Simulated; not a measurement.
Worked calculations on one periodic cell of amorphous Sn16Ta8O36: Sn16Ta8O36, 60 atoms, volume 1045.2 Å³, made by a melt-quench on the CHGNet potential and relaxed with DFT. Level of theory: PBE, scalar-relativistic without spin-orbit coupling (plane waves to 420 eV, PAW). Sampling: a 2×2×2 Γ-centred mesh; Fermi-Dirac width 0.02 eV; no spin polarisation. The cell is small and was quenched far faster than a real film, so it is one sample of the glass.

Q: What are its mass density and number density?

A: Mass: 16 × 118.710 + 8 × 180.948 + 36 × 15.999 = 3922.9 u. With 1 u/Å³ = 1.66054 g/cm³ the density is 3922.9 × 1.66054 / 1045.2 = 6.23 g/cm³; the number density is 60 / 1045.2 = 0.0574 atoms/Å³.

Q: Count formal charges (Sn +2, Ta +5, O -2). What does the count lead one to expect at the Fermi level, and what does the calculation give?

A: 16 × (+2) + 8 × (+5) + 36 × (-2) = 0. The charges balance, with each Sn(II) keeping its 5s² lone pair, so one expects a gap at the Fermi level unless defects fill it. The calculation finds a gap of 1.34 eV between the highest filled and lowest empty level on this mesh. The cell has 1 cation-cation bonds.

Four energies for an added electron at PBE on the zone centre alone (charged cells in a uniform background, spin-polarised): neutral at the neutral geometry -196299.100 eV; charged at the neutral geometry -196290.078 eV; charged and relaxed -196290.590 eV; neutral at the charged geometry -196298.676 eV.

Q: Find the two relaxation energies and their sum, the reorganisation energy.

A: On charging: -196290.078 − (-196290.590) = 0.51 eV. On discharging: -196298.676 − (-196299.100) = 0.42 eV. The sum is 0.94 eV. Each difference is between equal charges, so the background's constant drops out. The carrier's level spreads over 7 atoms' worth; a large sum goes with a carrier that has localised and pulled its neighbours along.

Four energies for a hole at PBE on the zone centre alone (charged cells in a uniform background, spin-polarised): neutral at the neutral geometry -196299.100 eV; charged at the neutral geometry -196306.365 eV; charged and relaxed -196306.525 eV; neutral at the charged geometry -196298.905 eV.

Q: Find the two relaxation energies and their sum, the reorganisation energy.

A: On charging: -196306.365 − (-196306.525) = 0.16 eV. On discharging: -196298.905 − (-196299.100) = 0.19 eV. The sum is 0.35 eV. Each difference is between equal charges, so the background's constant drops out. The carrier's level spreads over 14 atoms' worth; the sum and the spread are to be read together: a spread-out carrier moves atoms little.
